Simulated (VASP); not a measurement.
**GaN: band gap against strain**

GaN (wurtzite, P6_3mc, 11.115 Å³/atom and stress up to 0.24 GPa in the relaxed cell, c along z) under an engineering shear γ in the xy plane. LDA in VASP (plane waves, PAW), 600 eV, 12×12×6 Γ-centred mesh, Gaussian smearing 0.05 eV; ions are relaxed, or left where forces stay under 0.02 eV/Å, within the symmetry of each cell. Gaps are the smallest on the run's k-mesh, which can miss an edge that lies off it, without spin-orbit coupling; in all rows the valence edge lies at Γ and the conduction edge at Γ.

Here s stands for strain and Eg for gap.

| strain (%) | gap (eV) |
|---|---|
| 0.00 | 2.113 |
| 0.50 | 2.096 |
| 1.00 | 2.080 |
| 1.50 | 2.065 |
| 3.00 | ? |

Q: Fit Eg against s with a straight line, and predict the withheld value at s = 3.00.

A: Means: s 0.75000, Eg 2.0885. About the means, the sum of products is -0.040000 and the sum of squares of s is 1.2500; the slope is their ratio. Least squares gives Eg = 2.1125 - 0.03200·s. Residuals (row less fit): 0.0005, -0.0005, -0.0005, 0.0005; standard error 0.0007 (degrees of freedom: 2). Over these rows the gap moves by -3.20 ± 0.06 eV per unit strain. At the withheld row, Eg = 2.1125 - 0.03200 × 3.0 = 2.0165 eV. The calculation gives 2.014 eV, 0.0025 eV below the prediction (2.5 % of the range of Eg in the table). The row lies outside the fitted rows, so this is an extrapolation. From the scatter of the fitted rows alone, a prediction at this place has a standard error of 0.0016 eV, so the miss is 1.6 times that.

Rows are the converged runs of the series near zero and its far end, less any whose ions stayed unrelaxed beside relaxed ones; series whose fitted rows scatter by over a few per cent of the range, as at a crossing or softening among them, aren't shown in this form. Most that stay on the fit to the last digits aren't either.
